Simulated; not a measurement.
The reference is TaS2 in the CdI2 type structure (space group P-3m1, No. 164; a = 3.275 Å, c = 5.588 Å; layered, stacked along the Cartesian z axis).

The other end (x = 1) is TaO2 in the CdI2 type structure (space group P-3m1, No. 164; a hypothetical phase, not in the database extracts checked; layered, stacked along the Cartesian z axis): 12.03 Å³/atom, gap zero; this end may not be an ambient phase.

Method: PBEsol-D3(BJ), no spin-orbit coupling.

O replaces a fraction x of S; each row is one arrangement (x, atoms in the cell, starting space group or random), fully relaxed.

One change was made to it. Results:

```tsv
quantity	base	after
deviation of the volume from the linear (Vegard-type) interpolation	–	+6.9 %
shortest interatomic distance	2.445 Å	2.025 Å
```

Question: Which of these changes matches the shifts?
(A) x(O) = 0.75, 6 atoms, Cm
(B) x(O) = 0.25, 6 atoms, Cm
(C) x(O) = 0.25, 6 atoms, P3m1

Answer: A, x(O) = 0.75, 6 atoms, Cm. For comparison, the deviation of the volume from the linear in the other runs: x(O) = 0.25, 6 atoms, Cm gives +4.3 %; x(O) = 0.25, 6 atoms, P3m1 gives 0.0 %.

These are small ordered cells, not random alloys; other orderings at the same x differ. With Ta present, leaving out spin-orbit coupling can change the band edges. No phonon test of stability was made. No Hubbard U is applied, and correlation can decide whether such a compound is a metal. All final runs are without spin polarisation. An odd electron count without spin: TaS2 and TaO2.
